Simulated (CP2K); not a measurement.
CP2K run on PbS (Fm-3m, 2 atoms in the cell): zone-centre phonon calculation.

Method: CP2K with LDA (Pade form), GPW, DZVP-MOLOPT-PBE-GTH basis, GTH-PBE potentials (POTENTIAL_UZH).

```
CELL_PARAMETERS angstrom
      4.12377     0.00000     0.00000
      2.06189     3.57129     0.00000
      2.06189     1.19043     3.36704
ATOMIC_POSITIONS crystal
  Pb 0.00000 0.00000 0.00000
  S  0.50000 0.50000 0.50000
```

Reference input (self-consistent single point, DFT PBE, GPW, DZVP-MOLOPT-PBE-GTH basis, GTH-PBE potentials (POTENTIAL_UZH)): CUTOFF = 400 Ry; REL_CUTOFF = 60 Ry; SMEAR/METHOD = FERMI_DIRAC; ELECTRONIC_TEMPERATURE = 232.09 K; KPOINTS/SCHEME = MONKHORST-PACK 8 8 8; XC_FUNCTIONAL = PBE; Pb/BASIS_SET = DZVP-MOLOPT-PBE-GTH-q4; Pb/POTENTIAL = GTH-PBE-q4; S/BASIS_SET = DZVP-MOLOPT-PBE-GTH-q6; S/POTENTIAL = GTH-PBE-q6; METHOD = GPW; EPS_DEFAULT = 1e-10. This run's input differs from it in these lines:

```diff
@@ -2,3 +2,3 @@
   PROJECT pbs
-  RUN_TYPE ENERGY_FORCE
+  RUN_TYPE VIBRATIONAL_ANALYSIS
   PRINT_LEVEL LOW
@@ -7,3 +7,2 @@
   METHOD Quickstep
-  STRESS_TENSOR ANALYTICAL
   &DFT
@@ -14,2 +13,3 @@
       EPS_DEFAULT 1E-10
+      EXTRAPOLATION USE_GUESS
     &END QS
@@ -22,3 +22,3 @@
       SCF_GUESS ATOMIC
-      EPS_SCF 1E-6
+      EPS_SCF 1E-8
       MAX_SCF 100
@@ -33,6 +33,2 @@
       &END MIXING
-      &SMEAR ON
-        METHOD FERMI_DIRAC
-        ELECTRONIC_TEMPERATURE [K] 232.09
-      &END SMEAR
     &END SCF
@@ -42,3 +38,3 @@
     &XC
-      &XC_FUNCTIONAL PBE
+      &XC_FUNCTIONAL PADE
       &END XC_FUNCTIONAL
@@ -46,12 +42,2 @@
     &PRINT
-      &MO
-        EIGENVALUES T
-        OCCUPATION_NUMBERS T
-        NDIGITS 8
-        FILENAME mo
-        &EACH
-          QS_SCF 0
-        &END EACH
-        ADD_LAST NUMERIC
-      &END MO
       &MULLIKEN OFF
@@ -83,6 +69,13 @@
     &END FORCES
-    &STRESS_TENSOR ON
-    &END STRESS_TENSOR
   &END PRINT
 &END FORCE_EVAL
+&VIBRATIONAL_ANALYSIS
+  DX 0.01
+  FULLY_PERIODIC T
+  NPROC_REP 1
+  &PRINT
+    &PROGRAM_RUN_INFO ON
+    &END PROGRAM_RUN_INFO
+  &END PRINT
+&END VIBRATIONAL_ANALYSIS
```

Output (repeated stretches shortened):

```
 GLOBAL| Method name                                                        CP2K
 GLOBAL| Project name                                                        pbs
 GLOBAL| Run type                                           VIBRATIONAL_ANALYSIS

 TOTAL NUMBERS AND MAXIMUM NUMBERS

  Total number of            - Atomic kinds:                                   2
   [... lines left out ...]
     4 S   -1.204189E-01  1.678147E-03  1.186641E-03  3.062428E-01 -4.266402E-03
     5 S    1.678078E-03 -1.223555E-01  6.851937E-04 -4.266225E-03  3.111663E-01
     6 S    1.186581E-03  6.817824E-04 -1.228374E-01 -3.016680E-03 -1.733175E-03

                   6
     1 Pb   1.186641E-03
     2 Pb   6.851937E-04
     3 Pb  -1.228374E-01
     4 S   -3.016834E-03
     5 S   -1.741989E-03
     6 S    3.123914E-01

 VIB| Cartesian Low frequencies ---
 VIB|  1.7015716E-05  1.8148762E-05  1.9406277E-05  3.4932779E-01  3.6211872E-01
 VIB|  3.6212651E-01

 VIB| Eigenvectors before removal of rotations and translations

                   1             2             3             4             5
     1 Pb   9.457115E-02  9.257353E-01  1.203082E-02  2.987641E-01 -7.545509E-02
     2 Pb   6.557907E-01 -5.844557E-02 -6.577203E-01  1.725279E-01 -1.103558E-01
     3 Pb   6.535030E-01 -7.531489E-02  6.582814E-01  1.220652E-01  3.406672E-01
     4 S    3.718752E-02  3.640335E-01  4.731334E-03 -7.597583E-01  1.918807E-01
     5 S    2.578880E-01 -2.298515E-02 -2.586353E-01 -4.387399E-01  2.806292E-01
     6 S    2.569817E-01 -2.961767E-02  2.588635E-01 -3.104010E-01 -8.663158E-01

                   6
     1 Pb   1.974139E-01
     2 Pb  -3.032861E-01
     3 Pb  -5.452594E-02
     4 S   -5.020193E-01
     5 S    7.712508E-01
     6 S    1.386400E-01

 VIB| Frequencies after removal of the rotations and translations

 VIB| Internal  Low frequencies ---
 VIB|  3.4932779E-01  3.6211871E-01  3.6212650E-01

 VIB|                        NORMAL MODES - CARTESIAN DISPLACEMENTS
 VIB|
 VIB|                         1                    2                    3
 VIB|Frequency (cm^-1)  1.2971819450E+02    1.3207171273E+02    1.3207313366E+02
 VIB|Red.Masses (a.u.)  3.6161167521E+01    3.6161167521E+01    3.6161167521E+01
 VIB|Frc consts (a.u.)  2.3026910834E-02    2.3870059885E-02    2.3870573512E-02
  ATOM  EL               X     Y     Z       X     Y     Z       X     Y     Z
     1  Pb             -0.12 -0.07 -0.05   -0.03 -0.05  0.14    0.08 -0.13 -0.02
     2  S               0.81  0.47  0.33    0.20  0.30 -0.92   -0.53  0.82  0.15
```

The run converged in 14 iterations. 

Summary of the result:
| Property | Result |
|---|---|
| Zone-centre frequencies (cm⁻¹; negative means imaginary) | 130, 132, 132 |

These are the three optical modes without LO–TO splitting, which a polar crystal such as PbS has. Cubic symmetry then makes them degenerate: the small split between 130 and 132 cm⁻¹ is numerical, as the even Monkhorst-Pack mesh on the primitive cell lacks the full cubic symmetry. The starting cell has typed, rounded lattice constants, without a prior relaxation at this level. Its lattice was rescaled by a random factor within 2.5 % of one. Values carry the incompleteness of an atom-centred basis. The potentials were made for another functional than the one used.

Cost on one core of a shared machine: roughly 8 min.
